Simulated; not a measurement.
Start from YOF (space group P4/nmm, No. 129; a = 3.811 Å, c = 5.421 Å; a cell from a computed database, its experimental status unchecked).

Now apply this change: cell and atoms relaxed at a pressure of 1.5 GPa.

Levels (PAW): PBEsol (420 eV, no SOC); PBEsol+SOC (420 eV, with spin-orbit coupling).

The geometry is relaxed with PBEsol.

* **PBEsol gap character**: indirect, A–Z (53 % along) → Γ
* **PBEsol lowest conduction level above the VBM at special points**: Γ 5.07 eV; M 5.17 eV; X 5.57 eV; A 5.59 eV
* **PBEsol smallest direct gap**: 5.33 eV
* **PBEsol pressure**: 1.50 GPa

Q: What does PBEsol+SOC give at this geometry for the gap character, lowest conduction level above the VBM at special points, smallest direct gap and pressure?

A: The gap character remains indirect, A–Z (53 % along) → Γ; the lowest conduction level above the VBM at special points goes from Γ 5.07 eV; M 5.17 eV; X 5.57 eV; A 5.59 eV to Γ 5.07 eV; M 5.17 eV; X 5.56 eV; A 5.59 eV; the smallest direct gap shrinks by 0.02 eV (5.33 eV → 5.31 eV); the pressure is nearly the same (1.50 GPa against 1.49 GPa).

Single points use the geometry relaxed with PBEsol. Differences between runs with and without spin-orbit coupling are approximate. Load acts through the strain it causes; cell and atoms are relaxed under it. Whether these cells are dynamically stable was not tested.
